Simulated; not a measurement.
## InP: response to strain

The parent structure is InP in the zinc blende structure (space group F-43m, No. 216).

```
InP
1.0
    0.00000     2.95348     2.95348
    2.95348     0.00000     2.95348
    2.95348     2.95348     0.00000
In P
1 1
Direct
  0.00000   0.00000   0.00000
  0.25000   0.25000   0.25000
```

Cartesian axes are those of the cell as printed.

Strains are applied to the cell and any free atomic positions relax.

Method: r2SCAN, PAW, cutoff 500 eV, spin-orbit coupling left out.

Candidates:
(a) uniaxial strain ε_zz = +1.50 %
(b) uniaxial strain ε_zz = +0.50 %
(c) uniaxial strain ε_zz = +2.00 %

Notes on the quantities. energy relative to the base: free energy F.

Order them by energy relative to the base, lowest first.

(b) uniaxial strain ε_zz = +0.50 % (+0.2 meV/atom), (a) uniaxial strain ε_zz = +1.50 % (+1.8 meV/atom), (c) uniaxial strain ε_zz = +2.00 % (+3.1 meV/atom)

No phonon test of stability was made.
